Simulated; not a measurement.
## CuCl₂ (C2/m, No. 12)

Level of theory: PBE (plane waves, PAW).

Run with plane-wave cutoff 500 eV, 14×14×8 k mesh (along the axes of the cell as run), Fermi–Dirac smearing 0.05 eV, spin-polarised start, scalar-relativistic PAW data made under PBE.

Cell (relaxed at this level):

```cif
data_Cl2Cu
_chemical_formula_sum 'Cu1 Cl2'
_space_group_name_H-M_alt 'P 1'
_space_group_IT_number 1
_cell_length_a 4.24161
_cell_length_b 4.24161
_cell_length_c 7.61803
_cell_angle_alpha 118.531
_cell_angle_beta 118.531
_cell_angle_gamma 46.104
loop_
_space_group_symop_operation_xyz
  'x, y, z'
loop_
_atom_site_label
_atom_site_type_symbol
_atom_site_fract_x
_atom_site_fract_y
_atom_site_fract_z
_atom_site_occupancy
Cu1 Cu 0.00000 0.00000 0.00000 1
Cl1 Cl 0.70362 0.70362 0.20925 1
Cl2 Cl 0.29638 0.29638 0.79075 1
```

```
Item                           Result
--------  ---------------------------
band gap  0.17 eV (on the SCF k mesh)
```

Note: the magnetic order was assumed, not searched for or taken from measurement; the volume lies 28 % above that of the published cell; the cell has widely spaced layers and the level no dispersion term, so their spacing and the moduli can rest on weak binding.

Static lattice: no zero-point or thermal effects.

Computing time: very roughly 23 core-minutes.
